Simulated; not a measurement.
Consider the following.

```yaml
crystal:
  lattice:
    - [2.57832, -4.46571, 0.00000]
    - [2.57832, 4.46571, 0.00000]
    - [-0.00168, 0.00000, 9.54362]
  atoms:
    - { symbol: O, position: [0.54367, 0.21034, 0.86307] }
    - { symbol: O, position: [0.16670, 0.45640, 0.86307] }
    - { symbol: O, position: [0.78974, 0.83338, 0.86307] }
    - { symbol: Te, position: [0.50000, 0.50000, 0.75000] }
    - { symbol: Te, position: [0.83333, 0.16667, 0.75000] }
    - { symbol: O, position: [0.16662, 0.21026, 0.63693] }
    - { symbol: O, position: [0.54360, 0.83330, 0.63693] }
    - { symbol: O, position: [0.78966, 0.45633, 0.63693] }
    - { symbol: O, position: [0.21034, 0.54367, 0.36307] }
    - { symbol: O, position: [0.83338, 0.78974, 0.36307] }
    - { symbol: O, position: [0.45640, 0.16670, 0.36307] }
    - { symbol: Te, position: [0.16667, 0.83333, 0.25000] }
    - { symbol: Te, position: [0.50000, 0.50000, 0.25000] }
    - { symbol: O, position: [0.83330, 0.54360, 0.13693] }
    - { symbol: O, position: [0.21026, 0.16662, 0.13693] }
    - { symbol: O, position: [0.45633, 0.78966, 0.13693] }
```

No spin polarisation.

All numbers come from r2SCAN+rVV10/PAW, scalar-relativistic without spin-orbit coupling. Settings: 8×8×4 k-points, 0.05 eV Fermi–Dirac smearing.

### Question
Estimate the gap character (in this cell's own zone, which can be folded).

### Answer
Indirect, k = (1/4, 3/8, -1/2) in the run's primitive reciprocal basis → Γ.

### Question
What is the computed band gap?

### Answer
2.97 eV.

With Te present, leaving out spin-orbit coupling can change the band edges. Stability against distortions was not tested. The cell was made from TeO₃ (space group C2/m, No. 12; a cell from a computed database, its experimental status unchecked; layered, stacked along the Cartesian z axis) by this change: the layers are restacked (two layers a cell, second shifted by a/√3 one way, start C2/c; a/√3 is a third of the long diagonal of a hexagonal layer's cell, and shifts in brackets are in units of the in-plane vectors) and relaxed.
